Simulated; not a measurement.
Base system: SiC (space group P6_3mc, No. 186; a = 3.094 Å, c = 10.129 Å). Axes: x lies along a and z along c of the hexagonal cell.

All numbers come from PBE, no SOC.

Strains are applied to the cell and any free atomic positions relax.

One change was made to it. Results:

The valley order (the lowest conduction-band minima on the path, energy above the VBM, named in the base's zone) is M (1/2, 1/2, 0) 2.17 eV; M (0, 1/2, 0) 2.18 eV; L (1/2, 1/2, 1/2) 2.57 eV; the valence-band top at Γ (three highest levels, from the VBM) goes from 0.00, 0.00, -0.05 eV to 0.00, -0.04, -0.13 eV; the energy grows by 1.3 meV/atom.

Question: Which of these changes matches the shifts?
A) tensor shear ε_xz = +2.00 %
B) tensor shear ε_xz = +1.20 %
C) tensor shear ε_xz = +0.80 %
D) tensor shear ε_xz = +1.60 %

Answer: C, tensor shear ε_xz = +0.80 %. For comparison, the valley order in the other runs: tensor shear ε_xz = +1.20 % gives M (1/2, 1/2, 0) 2.13 eV; M (0, 1/2, 0) 2.16 eV; L (1/2, 1/2, 1/2) 2.53 eV; tensor shear ε_xz = +2.00 % gives M (1/2, 1/2, 0) 2.02 eV; M (0, 1/2, 0) 2.11 eV; L (1/2, 1/2, 1/2) 2.44 eV; tensor shear ε_xz = +1.60 % gives M (1/2, 1/2, 0) 2.08 eV; M (0, 1/2, 0) 2.13 eV; L (1/2, 1/2, 1/2) 2.48 eV.

The levels and masses belong to the bands next to the band gap. No phonon test of stability was made.
